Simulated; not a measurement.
Band offset of CdTe/AgI (110) on InSb by the potential line-up, from a (110) superlattice of 8 layers of CdTe and 6 of AgI (both in the zinc blende type), in-plane lattice that of InSb; the cell holds Cd8Te8Ag6I6 (AgI held in this type, which need not be the stable form); the substrate's cell, relaxed on its own mesh, departs from cubic by 0.3 %. Offsets are the edge of AgI less that of CdTe.

Methods: PBE (plane waves to 420 eV, PAW); HSE06 (plane waves to 420 eV, PAW). Geometries and values that name no level are of the first. Scalar-relativistic, without spin–orbit coupling; with elements this heavy it can move edges by tenths of an eV. Its k-point mesh 5×4×1, Fermi–Dirac width 0.01 eV. HSE06 ran on meshes of its own (4×3×4); its edges and gaps are taken over the mesh and over extra points off it, mostly where PBE has its edges.

```tsv
quantity (eV)	CdTe	AgI
valence edge over the bulk's mean potential (HSE06)	-0.662	-1.015
conduction edge over the same (HSE06)	0.743	1.490
```

In the superlattice the mean electrostatic potential energy in AgI lies -0.064 eV against that in CdTe (PBE).

Q: Work out the offsets and the type of alignment.

A: Valence: -1.015 − (-0.662) + (-0.064) = -0.417 eV. Conduction: 1.490 − (0.743) + (-0.064) = +0.683 eV. The junction is type I (straddling).
